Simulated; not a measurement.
Phonon-limited resistivity of Re (P6_3/mmc) against temperature in μΩ·cm, the program with PBEsol, DFPT electron-phonon coupling, linearised Boltzmann equation, harmonic crystal at a fixed cell. x, y and z are the axes of this cell:
```yaml
crystal:
  lattice:
    - [2.74906, 0.00000, 0.00000]
    - [-1.37453, 2.38075, 0.00000]
    - [0.00000, 0.00000, 4.44852]
  atoms:
    - { symbol: Re, position: [0.33333, 0.66667, 0.25000] }
    - { symbol: Re, position: [0.66667, 0.33333, 0.75000] }
```

| T | ρ (x, y) | ρ (z) |
|---|---|---|
| 50 K | 0.66 | 0.48 |
| 77 K | 2.0 | 1.47 |
| 100 K | … | 2.4 |
| 150 K | 6.2 | 4.4 |
| 200 K | 8.9 | 6.3 |
| 250 K | 11.5 | 8.2 |
| 273 K | 12.7 | 9.0 |
| 300 K | 14.2 | 10.0 |
| 350 K | 16.8 | … |
| 400 K | 19.4 | 13.7 |
| 500 K | 25 | 17.4 |
| 600 K | 30 | … |
| 800 K | 41 | 29 |

Q: What belongs in the gaps?

A: 
- 100 K, ρ (x, y): 3.4
- 350 K, ρ (z): 11.8
- 600 K, ρ (z): 21

A metal at this level (no band gap). Only scattering by harmonic phonons is included (no impurities, grain boundaries, electron-electron scattering or thermal expansion). Spin-orbit coupling is left out, which matters with elements this heavy. The squared frequency of the phonon mode least converged on the k mesh is uncertain by 16 %. Halving the electron mesh (24x24x16) moves the resistivity by up to 10 %. Smearing 0.20 eV; phonons on a 6x6x3 q mesh, which this run doesn't test and which matters most at low temperature.
